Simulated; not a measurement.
```
CELL_PARAMETERS angstrom
      8.64634    -0.00134    -0.20731
     -0.00137     8.64809    -0.11301
     -1.31592    -3.71777    28.28778
ATOMIC_POSITIONS crystal
  Si 0.79210 0.63535 0.05678
  Si 0.39067 0.82805 0.05855
  Si 0.59191 0.23026 0.05493
  Si 0.19142 0.42918 0.05697
  Si 0.96812 0.01887 0.06172
  Si 0.61695 0.79055 0.01524
  Si 0.12863 0.81613 0.02785
  Si 0.41201 0.37894 0.01166
  Si 0.00715 0.55623 0.00995
  Si 0.74380 0.03885 0.00809
  Si 0.91171 0.37602 0.15393
  Si 0.51513 0.57174 0.15497
  Si 0.69616 0.97856 0.15554
  Si 0.30250 0.17712 0.15530
  Si 0.11130 0.77387 0.15694
  Si 0.70419 0.45120 0.10421
  Si 0.30206 0.64920 0.10809
  Si 0.48699 0.06247 0.10523
  Si 0.09529 0.24727 0.10406
  Si 0.89101 0.84918 0.11235
  Si 0.83067 0.72196 0.25160
  Si 0.42832 0.92017 0.25324
  Si 0.62946 0.32016 0.25197
  Si 0.23363 0.52012 0.25281
  Si 0.02750 0.12233 0.25170
  Si 0.61595 0.79902 0.20415
  Si 0.21891 0.99905 0.20441
  Si 0.41955 0.39730 0.20331
  Si 0.02233 0.59536 0.20445
  Si 0.81717 0.19997 0.20257
  Si 0.94920 0.46936 0.34722
  Si 0.55273 0.66795 0.35047
  Si 0.75417 0.06359 0.34963
  Si 0.35355 0.26521 0.34933
  Si 0.15211 0.86780 0.34961
  Si 0.73737 0.54572 0.29975
  Si 0.34084 0.74327 0.30187
  Si 0.54322 0.14223 0.30104
  Si 0.14199 0.34331 0.30068
  Si 0.94229 0.94455 0.30042
  Si 0.87409 0.81296 0.45142
  Si 0.48513 0.01745 0.44973
  Si 0.67694 0.40903 0.44451
  Si 0.25984 0.61142 0.44303
  Si 0.07719 0.21316 0.44255
  Si 0.66752 0.88900 0.40014
  Si 0.27154 0.08617 0.39842
  Si 0.46114 0.48929 0.39818
  Si 0.05153 0.69381 0.39681
  Si 0.86482 0.29071 0.39514
  Si 0.97751 0.47368 0.54315
  Si 0.54684 0.65905 0.53220
  Si 0.83860 0.23169 0.54923
  Si 0.42228 0.41207 0.53767
  Si 0.20594 0.98254 0.53839
  Si 0.79233 0.61874 0.49800
  Si 0.38280 0.82639 0.49131
  Si 0.60351 0.24286 0.49839
  Si 0.18609 0.43145 0.49209
  Si 0.98257 0.05283 0.49456
  Si 0.88546 0.85039 0.66540
  Si 0.41153 0.33696 0.65499
  Si 0.07017 0.32083 0.65934
  Si 0.45629 0.85872 0.59369
  Si 0.83402 0.11181 0.70670
  Si 0.33452 0.60326 0.70230
  Si 0.14897 0.09852 0.70378
  Si 0.64658 0.59626 0.70660
  Si 0.91741 0.37295 0.74301
  Si 0.40335 0.87130 0.74544
  Si 0.09102 0.87073 0.74481
  Si 0.58954 0.37048 0.74702
  Si 0.56742 0.83104 0.67165
  Si 0.27314 0.09657 0.62017
  Si 0.16858 0.53115 0.61760
  Si 0.65798 0.03629 0.62450
  Si 0.90999 0.90437 0.82562
  Si 0.47090 0.41875 0.83894
  Si 0.09775 0.41951 0.82632
  Si 0.61677 0.90910 0.82895
  Si 0.85946 0.20499 0.88500
  Si 0.33104 0.66444 0.86849
  Si 0.22689 0.20694 0.85704
  Si 0.70488 0.67614 0.87262
  Si 0.00394 0.44847 0.92114
  Si 0.47220 0.91785 0.90472
  Si 0.07593 0.01307 0.89179
  Si 0.53537 0.67562 0.93725
  Si 0.85655 0.63701 0.78544
  Si 0.37376 0.14353 0.78620
  Si 0.17338 0.64009 0.78409
  Si 0.67493 0.14576 0.78847
  Ti 0.23227 0.82887 0.65646
  Ti 0.73650 0.32800 0.65801
  Ti 0.98966 0.60057 0.69812
  Ti 0.48767 0.10744 0.70225
  Ti 0.25781 0.36916 0.74331
  Ti 0.75251 0.87227 0.74544
  Ti 0.95624 0.05928 0.61626
  Ti 0.48204 0.57807 0.61962
  Ti 0.27050 0.91123 0.82939
  Ti 0.78778 0.41042 0.83063
  Ti 0.02557 0.68239 0.86975
  Ti 0.53343 0.17139 0.87422
  Ti 0.31297 0.43788 0.91900
  Ti 0.78439 0.94906 0.91482
  Ti 0.00758 0.14494 0.78861
  Ti 0.50660 0.63949 0.78908
  Se 0.78886 0.56214 0.61688
  Se 0.05987 0.80579 0.57410
  Se 0.33704 0.17109 0.95206
  Se 0.03305 0.84337 0.94985
```

The first 60 atoms are the substrate (Si), the rest the film (TiSi2-C54).

The numbers are results of PBE (plane waves to 420 eV, PAW), not measurements. Spin–orbit coupling is left out; the runs are not spin-polarised; PBE gaps are too small against experiment. Its k-point mesh 3×3×1, Fermi–Dirac width 0.05 eV.

Describe the bonding at the interfaces and give the barriers.

A periodic stack without vacuum, C54 TiSi2 (1 0 0) on silicon (0 0 1), 2 Se added to 5 surface sites at each interface (film strained to the substrate, started from cuts of the bulks and a machine-learned relaxation; slabs Si60 and Si32Ti16Se4, which can lie off the formulas): substrate slab Si60, film Si32Ti16Se4, surface cells [[-3, -1], [-1, -2]] and [[-2, -1], [0, -1]], film strained by +1.0 and +4.6 %, outermost planes Si/Si and SiTi/SiTi as cut, which need not be the usual terminations and can put a slab off its formula.
* **interface area**: 74.8 Å²
* **period**: 28.20 Å
* **heights between the nearest atoms of the two slabs at the two interfaces**: 0.70 and 1.58 Å
* **Si–Ti contacts across the interfaces within 1.22 times the sum of covalent radii**: 7, mean 2.88 Å
* **Si–Si contacts across the interfaces within 1.22 times the sum of covalent radii**: 5, mean 2.48 Å
* **Se–Si contacts across the interfaces within 1.22 times the sum of covalent radii**: 4, mean 2.46 Å
* **barriers**: one pair for the whole stack; its two interfaces differ in structure, and their separate barriers are not resolved
* **hole barrier (PBE)**: 0.11 eV
* **electron barrier (PBE)**: 0.50 eV
